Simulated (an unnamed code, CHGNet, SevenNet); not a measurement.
**WO3 (P4/nmm, No. 129; high-temperature phase): c axis length by level of theory**

No measured value is used here.

```json
[
 {"level (code)": "CHGNet 0.3.0 (CHGNet)", "value (Å)": "3.903"},
 {"level (code)": "SevenNet-0 (SevenNet)", "value (Å)": "3.897"},
 {"level (code)": "SevenNet-l3i5 (SevenNet)", "value (Å)": "3.901"},
 {"level (code)": "LDA (unnamed code)", "value (Å)": "3.880"},
 {"level (code)": "PBEsol (unnamed code)", "value (Å)": "3.933"}
]
```

Density-functional levels without +SOC have no spin–orbit coupling. The unnamed code's density-functional and Hartree–Fock values are scalar-relativistic unless marked +SOC, with PAW data made under PBE.

Machine-learned potentials (CHGNet 0.3.0, SevenNet-0, SevenNet-l3i5) are trained on DFT data, which may include these solids.

The unnamed code is a program for electronic structure.
